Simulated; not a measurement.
Consider the energy of configuration A over configuration B. The value is E(A) − E(B).

Cell A: a supercell of 64 sites of KCl (rock salt, Fm-3m) with Li on a K site (1 Cl at 2.44 Å); spin state with PBE: run without spin, k-point mesh 2×2×2.
```yaml
crystal:
  lattice:
    - [12.76293, 0.00000, 0.00000]
    - [0.00000, 12.76293, 0.00000]
    - [0.00000, 0.00000, 12.76293]
  atoms:
    - { symbol: Li, position: [0.03757, 0.00000, 0.00000] }
    - { symbol: Cl, position: [0.22912, 0.00000, 0.00000] }
    - { symbol: K, position: [0.00117, 0.24663, 0.24663] }
    - { symbol: Cl, position: [0.25146, 0.25012, 0.25012] }
    - { symbol: K, position: [0.24840, 0.00000, 0.24955] }
    - { symbol: Cl, position: [0.00291, 0.00000, 0.22704] }
    - { symbol: K, position: [0.24840, 0.24955, 0.00000] }
    - { symbol: Cl, position: [0.00291, 0.22704, 0.00000] }
    - { symbol: K, position: [0.00077, 0.00000, 0.50000] }
    - { symbol: Cl, position: [0.24829, 0.00000, 0.50000] }
    - { symbol: K, position: [0.00117, 0.24663, 0.75337] }
    - { symbol: Cl, position: [0.25146, 0.25012, 0.74988] }
    - { symbol: K, position: [0.24840, 0.00000, 0.75045] }
    - { symbol: Cl, position: [0.00291, 0.00000, 0.77296] }
    - { symbol: K, position: [0.25118, 0.25019, 0.50000] }
    - { symbol: Cl, position: [0.00126, 0.24759, 0.50000] }
    - { symbol: K, position: [0.00077, 0.50000, 0.00000] }
    - { symbol: Cl, position: [0.24829, 0.50000, 0.00000] }
    - { symbol: K, position: [0.00117, 0.75337, 0.24663] }
    - { symbol: Cl, position: [0.25146, 0.74988, 0.25012] }
    - { symbol: K, position: [0.25118, 0.50000, 0.25019] }
    - { symbol: Cl, position: [0.00126, 0.50000, 0.24759] }
    - { symbol: K, position: [0.24840, 0.75045, 0.00000] }
    - { symbol: Cl, position: [0.00291, 0.77296, 0.00000] }
    - { symbol: K, position: [0.00052, 0.50000, 0.50000] }
    - { symbol: Cl, position: [0.25022, 0.50000, 0.50000] }
    - { symbol: K, position: [0.00117, 0.75337, 0.75337] }
    - { symbol: Cl, position: [0.25146, 0.74988, 0.74988] }
    - { symbol: K, position: [0.25118, 0.50000, 0.74981] }
    - { symbol: Cl, position: [0.00126, 0.50000, 0.75241] }
    - { symbol: K, position: [0.25118, 0.74981, 0.50000] }
    - { symbol: Cl, position: [0.00126, 0.75241, 0.50000] }
    - { symbol: K, position: [0.49746, 0.00000, 0.00000] }
    - { symbol: Cl, position: [0.74062, 0.00000, 0.00000] }
    - { symbol: K, position: [0.50180, 0.24968, 0.24968] }
    - { symbol: Cl, position: [0.75153, 0.25041, 0.25041] }
    - { symbol: K, position: [0.75339, 0.00000, 0.24436] }
    - { symbol: Cl, position: [0.49860, 0.00000, 0.24946] }
    - { symbol: K, position: [0.75339, 0.24436, 0.00000] }
    - { symbol: Cl, position: [0.49860, 0.24946, 0.00000] }
    - { symbol: K, position: [0.50149, 0.00000, 0.50000] }
    - { symbol: Cl, position: [0.75360, 0.00000, 0.50000] }
    - { symbol: K, position: [0.50180, 0.24968, 0.75032] }
    - { symbol: Cl, position: [0.75153, 0.25041, 0.74959] }
    - { symbol: K, position: [0.75339, 0.00000, 0.75564] }
    - { symbol: Cl, position: [0.49860, 0.00000, 0.75054] }
    - { symbol: K, position: [0.75109, 0.24972, 0.50000] }
    - { symbol: Cl, position: [0.50104, 0.24978, 0.50000] }
    - { symbol: K, position: [0.50149, 0.50000, 0.00000] }
    - { symbol: Cl, position: [0.75360, 0.50000, 0.00000] }
    - { symbol: K, position: [0.50180, 0.75032, 0.24968] }
    - { symbol: Cl, position: [0.75153, 0.74959, 0.25041] }
    - { symbol: K, position: [0.75109, 0.50000, 0.24972] }
    - { symbol: Cl, position: [0.50104, 0.50000, 0.24978] }
    - { symbol: K, position: [0.75339, 0.75564, 0.00000] }
    - { symbol: Cl, position: [0.49860, 0.75054, 0.00000] }
    - { symbol: K, position: [0.50103, 0.50000, 0.50000] }
    - { symbol: Cl, position: [0.75134, 0.50000, 0.50000] }
    - { symbol: K, position: [0.50180, 0.75032, 0.75032] }
    - { symbol: Cl, position: [0.75153, 0.74959, 0.74959] }
    - { symbol: K, position: [0.75109, 0.50000, 0.75028] }
    - { symbol: Cl, position: [0.50104, 0.50000, 0.75022] }
    - { symbol: K, position: [0.75109, 0.75028, 0.50000] }
    - { symbol: Cl, position: [0.50104, 0.75022, 0.50000] }
```

Cell B: a supercell of 64 sites of KCl (rock salt, Fm-3m) with Li on a K site (3 Cl at 2.39 Å); spin state with PBE: run without spin, k-point mesh 2×2×2.
```yaml
crystal:
  lattice:
    - [12.76293, 0.00000, 0.00000]
    - [0.00000, 12.76293, 0.00000]
    - [0.00000, 0.00000, 12.76293]
  atoms:
    - { symbol: Li, position: [0.04656, 0.04656, 0.04656] }
    - { symbol: Cl, position: [0.22454, 0.00571, 0.00571] }
    - { symbol: K, position: [0.00101, 0.25419, 0.25419] }
    - { symbol: Cl, position: [0.25123, 0.25123, 0.25123] }
    - { symbol: K, position: [0.25419, 0.00101, 0.25419] }
    - { symbol: Cl, position: [0.00571, 0.00571, 0.22454] }
    - { symbol: K, position: [0.25419, 0.25419, 0.00101] }
    - { symbol: Cl, position: [0.00571, 0.22454, 0.00571] }
    - { symbol: K, position: [0.99986, 0.99986, 0.49675] }
    - { symbol: Cl, position: [0.24957, 0.00131, 0.49977] }
    - { symbol: K, position: [0.00060, 0.24369, 0.75094] }
    - { symbol: Cl, position: [0.25087, 0.25087, 0.75220] }
    - { symbol: K, position: [0.24369, 0.00060, 0.75094] }
    - { symbol: Cl, position: [0.99942, 0.99942, 0.73937] }
    - { symbol: K, position: [0.25133, 0.25133, 0.50211] }
    - { symbol: Cl, position: [0.00131, 0.24957, 0.49977] }
    - { symbol: K, position: [0.99986, 0.49675, 0.99986] }
    - { symbol: Cl, position: [0.24957, 0.49977, 0.00131] }
    - { symbol: K, position: [0.00060, 0.75094, 0.24369] }
    - { symbol: Cl, position: [0.25087, 0.75220, 0.25087] }
    - { symbol: K, position: [0.25133, 0.50211, 0.25133] }
    - { symbol: Cl, position: [0.00131, 0.49977, 0.24957] }
    - { symbol: K, position: [0.24369, 0.75094, 0.00060] }
    - { symbol: Cl, position: [0.99942, 0.73937, 0.99942] }
    - { symbol: K, position: [0.00052, 0.50116, 0.50116] }
    - { symbol: Cl, position: [0.25065, 0.50091, 0.50091] }
    - { symbol: K, position: [0.99922, 0.75320, 0.75320] }
    - { symbol: Cl, position: [0.25007, 0.75097, 0.75097] }
    - { symbol: K, position: [0.24999, 0.50117, 0.75088] }
    - { symbol: Cl, position: [0.00061, 0.49613, 0.75123] }
    - { symbol: K, position: [0.24999, 0.75088, 0.50117] }
    - { symbol: Cl, position: [0.00061, 0.75123, 0.49613] }
    - { symbol: K, position: [0.49675, 0.99986, 0.99986] }
    - { symbol: Cl, position: [0.73937, 0.99942, 0.99942] }
    - { symbol: K, position: [0.50211, 0.25133, 0.25133] }
    - { symbol: Cl, position: [0.75220, 0.25087, 0.25087] }
    - { symbol: K, position: [0.75094, 0.00060, 0.24369] }
    - { symbol: Cl, position: [0.49977, 0.00131, 0.24957] }
    - { symbol: K, position: [0.75094, 0.24369, 0.00060] }
    - { symbol: Cl, position: [0.49977, 0.24957, 0.00131] }
    - { symbol: K, position: [0.50116, 0.00052, 0.50116] }
    - { symbol: Cl, position: [0.75123, 0.00061, 0.49613] }
    - { symbol: K, position: [0.50117, 0.24999, 0.75088] }
    - { symbol: Cl, position: [0.75097, 0.25007, 0.75097] }
    - { symbol: K, position: [0.75320, 0.99922, 0.75320] }
    - { symbol: Cl, position: [0.49613, 0.00061, 0.75123] }
    - { symbol: K, position: [0.75088, 0.24999, 0.50117] }
    - { symbol: Cl, position: [0.50091, 0.25065, 0.50091] }
    - { symbol: K, position: [0.50116, 0.50116, 0.00052] }
    - { symbol: Cl, position: [0.75123, 0.49613, 0.00061] }
    - { symbol: K, position: [0.50117, 0.75088, 0.24999] }
    - { symbol: Cl, position: [0.75097, 0.75097, 0.25007] }
    - { symbol: K, position: [0.75088, 0.50117, 0.24999] }
    - { symbol: Cl, position: [0.50091, 0.50091, 0.25065] }
    - { symbol: K, position: [0.75320, 0.75320, 0.99922] }
    - { symbol: Cl, position: [0.49613, 0.75123, 0.00061] }
    - { symbol: K, position: [0.50106, 0.50106, 0.50106] }
    - { symbol: Cl, position: [0.75093, 0.50011, 0.50011] }
    - { symbol: K, position: [0.49979, 0.75074, 0.75074] }
    - { symbol: Cl, position: [0.74899, 0.74899, 0.74899] }
    - { symbol: K, position: [0.75074, 0.49979, 0.75074] }
    - { symbol: Cl, position: [0.50011, 0.50011, 0.75093] }
    - { symbol: K, position: [0.75074, 0.75074, 0.49979] }
    - { symbol: Cl, position: [0.50011, 0.75093, 0.50011] }
```

Computed with an electronic-structure code (plane waves, PAW), the program's default PAW set, cutoff 420 eV, 500 eV for r2SCAN. The structures are at rest with PBE, within the held lattices; other levels are single points on them. Neutral cells; Fermi-Dirac smearing of at most 0.05 eV in the solids, energies taken to zero width. The lattices are those relaxed with PBE, so at other levels the solids can be strained, which adds to the spread. Larger cells are relaxed from a start prepared with the learned potential CHGNet, on a coarser mesh till forces fall under 0.03 eV/Å, which some starts already meet. A dispersion term (D3(BJ), or D4 for r2SCAN) was computed beside these levels and is taken off wherever the name lacks it. The PAW files were made for PBE and serve at the other functionals too. Space groups of crystals are read within 0.01 Å. No zero-point or thermal terms. The structures are the rest points that the relaxations reached, not proven lowest. No correction for cell size. Cell A has symmetry P4mm within 0.02 Å and got no random move, so less symmetric positions, which may lie lower, weren't tried. Cell B has symmetry R3m within 0.02 Å and got no random move, so less symmetric positions, which may lie lower, weren't tried.

Task: Estimate the value that r2SCAN returns for this input.

Result: 0.14 eV for A less B, so B lies lower.

Task: What do the other levels give, and how wide is the spread?

Result: 
```csv
Functional,value (eV),less r2SCAN
PBE,0.15,0.01
```

The levels shown span only 0.01 eV, too little to tell them apart.

The program is an electronic-structure code.
